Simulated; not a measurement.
A calculation on GeS₂ (I-42d, No. 122, 6 atoms in the cell; start mp-7582) returned lattice constant a 5.802 Å, lattice parameter c 9.098 Å, equilibrium volume per atom 25.52 Å³/atom.

Which level of theory produced these numbers?
A. LDA
B. PBE
C. PBE-D4
D. PBEsol

B, PBE

The others give: PBE-D4 5.430 Å, 9.317 Å, 22.89 Å³/atom; LDA 5.371 Å, 9.158 Å, 22.01 Å³/atom; PBEsol 5.596 Å, 8.996 Å, 23.48 Å³/atom.

Unless a cell is named, each level is at its own relaxed cell (LDA 22.01, PBE 25.52, PBE-D4 22.89, PBEsol 23.48 Å³/atom).

Caveats: the relaxation could not lower the start's symmetry, so the cell can be a saddle point above a distorted one (PBE-D4, LDA, PBEsol, PBE). The program's density-functional and Hartree–Fock values are scalar-relativistic unless marked +SOC, with PAW data made under PBE.

A start named mp-… is a Materials Project structure, which need not be a measured phase.
